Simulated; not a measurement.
(SiC)1/(GaN)5 wurtzite (11-20) superlattice on GaN (SiC held in this type, which need not be the stable form), space group Pmc2_1.

```yaml
crystal:
  lattice:
    - [5.57390, 0.00000, 0.00000]
    - [0.00000, 5.24372, 0.00000]
    - [0.00000, 0.00000, 9.52588]
  atoms:
    - { symbol: Si, position: [0.99710, 0.98939, 0.00000] }
    - { symbol: C, position: [0.97567, 0.34564, 0.00000] }
    - { symbol: Si, position: [0.66957, 0.48939, 0.00000] }
    - { symbol: C, position: [0.69099, 0.84564, 0.00000] }
    - { symbol: Ga, position: [0.50623, 0.99578, 0.15907] }
    - { symbol: N, position: [0.50576, 0.38279, 0.15472] }
    - { symbol: Ga, position: [0.16044, 0.49578, 0.15907] }
    - { symbol: N, position: [0.16090, 0.88279, 0.15472] }
    - { symbol: Ga, position: [0.99740, 0.00544, 0.33007] }
    - { symbol: N, position: [0.00328, 0.38216, 0.33315] }
    - { symbol: Ga, position: [0.66927, 0.50544, 0.33007] }
    - { symbol: N, position: [0.66338, 0.88216, 0.33315] }
    - { symbol: Ga, position: [0.49798, 0.00598, 0.50000] }
    - { symbol: N, position: [0.50206, 0.38266, 0.50000] }
    - { symbol: Ga, position: [0.16869, 0.50598, 0.50000] }
    - { symbol: N, position: [0.16461, 0.88266, 0.50000] }
    - { symbol: Ga, position: [0.99740, 0.00544, 0.66993] }
    - { symbol: N, position: [0.00328, 0.38216, 0.66685] }
    - { symbol: Ga, position: [0.66927, 0.50544, 0.66993] }
    - { symbol: N, position: [0.66338, 0.88216, 0.66685] }
    - { symbol: Ga, position: [0.50623, 0.99578, 0.84093] }
    - { symbol: N, position: [0.50576, 0.38279, 0.84528] }
    - { symbol: Ga, position: [0.16044, 0.49578, 0.84093] }
    - { symbol: N, position: [0.16090, 0.88279, 0.84528] }
```

Method: PBE (plane waves to 420 eV, PAW). No spin–orbit coupling; PBE gaps are too small against experiment. Its k-point mesh 4×5×3, Fermi–Dirac width 0.01 eV.

Question: List the levels next to the gap at Γ of this cell's own (folded) zone, from the top of the valence band (the table ends after a fixed count of bands, which can cut a degenerate set).

Answer: 
| band | E − E_v (eV) |
|---|---|
| v4 | -0.231 |
| v3 | -0.141 |
| v2 | -0.071 |
| v1 | -0.057 |
| c1 | 2.044 |
| c2 | 3.949 |
| c3 | 4.531 |
| c4 | 4.597 |
